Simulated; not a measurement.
System: double-hcp La. Method: r²SCAN (plane waves, PAW).

Numerical settings: plane-wave cutoff 600 eV, 18×18×6 k mesh (along the axes of the cell as run), Fermi–Dirac smearing of 0.035 eV width, scalar-relativistic PAW data made under PBE.

Computed at the level's own relaxed cell.

```
La
1.0
    3.78144     0.00000     0.00000
   -1.89072     3.27483     0.00000
    0.00000     0.00000    12.03901
La
4
Direct
  0.00000   0.00000   0.00000
  0.00000   0.00000   0.50000
  0.66667   0.33333   0.75000
  0.33333   0.66667   0.25000
```

**Question.** Give the elastic tensor (Voigt notation, GPa, ions relaxed, in the Cartesian axes of the cell as printed).

**Answer.** 
```
   42.7    16.5     9.9     0.0     0.0     0.0
   16.5    42.7     9.9     0.0     0.0     0.0
    9.9     9.9    47.4     0.0     0.0     0.0
    0.0     0.0     0.0    12.3     0.0     0.0
    0.0     0.0     0.0     0.0    12.3     0.0
    0.0     0.0     0.0     0.0     0.0    13.1
```
